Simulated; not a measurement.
A stack in vacuum: Re-slab (2×2) on MoS2 (√3×√3), started at parallel, shifted by (1/3,2/3) (MoS2 trigonal-prismatic (1H); layers strained to one cell); the local minimum reached from a spacing of 2.9 Å, and another start can end elsewhere.

All values below come from PBE+D3(BJ) (plane waves to 420 eV, PAW). Scalar-relativistic, without spin–orbit coupling; the runs are not spin-polarised. Its k-point mesh 9×9×1, Fermi–Dirac width 0.05 eV. A dipole correction is on.

Q: Predict its spacing, binding and band alignment.

A: 
| Item | Result |
|---|---|
| gap between facing atomic planes | 2.35 Å |
| step of the vacuum level across the stack (top less bottom) | +0.31 eV |
| interaction energy of the frozen layers | -122.0 meV/Å² |
| interaction energy without the D3 term at this geometry | -41.9 meV/Å² |
| work functions of the lower and upper faces | 4.65 and 4.96 eV |
| estimate of the barrier from a rigid shift of the sheet's edges | withheld, since binding this strong or this close can mix the sheet's bands with the metal's |
| work function of the free Re-slab face | 5.07 eV |
| electron barrier by the Schottky–Mott rule, from the layers frozen as in the stack | 0.97 eV |
